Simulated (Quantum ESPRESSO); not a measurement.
```yaml
crystal:
  lattice:
    - [4.06135, 0.00000, 0.00000]
    - [0.00000, 4.06135, 0.00000]
    - [0.00000, 0.00000, 4.06135]
  atoms:
    - { symbol: Sc, position: [0.00000, 0.00000, 0.01231] }
    - { symbol: Ga, position: [0.50000, 0.50000, 0.00000] }
    - { symbol: Ga, position: [0.00000, 0.50000, 0.50000] }
    - { symbol: Ga, position: [0.50000, 0.00000, 0.50000] }
```

Method: PBEsol, PseudoDojo standard norm-conserving (PBESOL) pseudopotentials (plane waves; Quantum ESPRESSO).

The set-up and first iterations of a Quantum ESPRESSO log for ScGa3 (P4mm, 4 atoms in the cell):

```
     Message from routine iosys:
     BEWARE:  force calculation with tetrahedra (not recommanded)
     Message from routine iosys:
     BEWARE: stress calculation with tetrahedra (not recommanded)
     Message from routine setup:
     using ibrav=0 with symmetry is DISCOURAGED, use correct ibrav instead
     [opt_tetra]  Optimized tetrahedron method is used.
     G-vector sticks info
     --------------------
     sticks:   dense  smooth     PW     G-vecs:    dense   smooth      PW
     Sum        1489    1489    437                43723    43723    6931

     bravais-lattice index     =            0
     lattice parameter (alat)  =       7.6748  a.u.
     unit-cell volume          =     452.0726 (a.u.)^3
     number of atoms/cell      =            4
     number of atomic types    =            2
     number of electrons       =        50.00
     number of Kohn-Sham states=           30
     kinetic-energy cutoff     =      80.0000  Ry
   [... lines left out ...]
     Pseudo is Norm-conserving + core correction, Zval = 11.0
     Using radial grid of 1642 points,  6 beta functions with:

     ./Ga.upf
     Pseudo is Norm-conserving + core correction, Zval = 13.0
     Using radial grid of 1902 points,  6 beta functions with:

     atomic species   valence    mass     pseudopotential
     Sc               11.00    44.95590     Sc( 1.00)
     Ga               13.00    69.72300     Ga( 1.00)

      8 Sym. Ops. (no inversion) found

   Cartesian axes

     site n.     atom                  positions (alat units)
         1        Sc     tau(   1) = (   0.0000000   0.0000000   0.0123110  )
         2        Ga     tau(   2) = (   0.5000000   0.5000000   0.0000000  )
         3        Ga     tau(   3) = (   0.0000000   0.5000000   0.5000000  )
         4        Ga     tau(   4) = (   0.5000000   0.0000000   0.5000000  )

     number of k points=    18 (tetrahedron method)
                       cart. coord. in units 2pi/alat
        k(    1) = (   0.0000000   0.0000000   0.0000000), wk =   0.0312500
        k(    2) = (   0.0000000   0.0000000   0.2500000), wk =   0.0625000
        k(    3) = (   0.0000000   0.0000000  -0.5000000), wk =   0.0312500
   [... 15 lines left out ...]

     Dense  grid:    43723 G-vectors     FFT dimensions: (  45,  45,  45)

     Initial potential from superposition of free atoms

     starting charge      49.9902, renormalised to      50.0000
     Self-consistent Calculation

     iteration #  1     ecut=    80.00 Ry     beta= 0.40

     Threshold (ethr) on eigenvalues was too large:
     Diagonalizing with lowered threshold

     total energy              =    -554.90063628 Ry
     estimated scf accuracy    <       0.07962418 Ry

     iteration #  2     ecut=    80.00 Ry     beta= 0.40

     total energy              =    -554.91039158 Ry
     estimated scf accuracy    <       0.01730764 Ry

     iteration #  3     ecut=    80.00 Ry     beta= 0.40

     total energy              =    -554.91295621 Ry
     estimated scf accuracy    <       0.00250570 Ry
```

Question: How does the run end?

Answer: The run ended unconverged after 100 iterations. It gives no final result for the task that was set. The log goes on:

```
   [... 95 blocks of this kind left out ...]

     iteration # 99     ecut=    80.00 Ry     beta= 0.40

     total energy              =    -554.91326793 Ry
     estimated scf accuracy    <       0.00000256 Ry

     iteration #100     ecut=    80.00 Ry     beta= 0.40

     total energy              =    -554.91326793 Ry
     estimated scf accuracy    <       0.00000256 Ry
     End of self-consistent calculation

     convergence NOT achieved after 100 iterations: stopping

   JOB DONE.
```

The starting cell comes from a database of computed structures (which also holds hypothetical and non-ambient phases and stackings), without a prior relaxation at this level. Its lattice was rescaled by up to half a per cent. One atom was moved a little off its site on purpose.

The run was DFT, PBEsol, plane waves, PseudoDojo standard norm-conserving (PBESOL) pseudopotentials. Main settings of its input:

```
setting                         value
-----------  ------------------------
ecutwfc                         80 Ry
occupations            tetrahedra_opt
potentials   {Sc: Sc.upf, Ga: Ga.upf}
K_POINTS        automatic 4 4 4 0 0 0
conv_thr                     1e-10 Ry
mixing_beta                       0.4
```
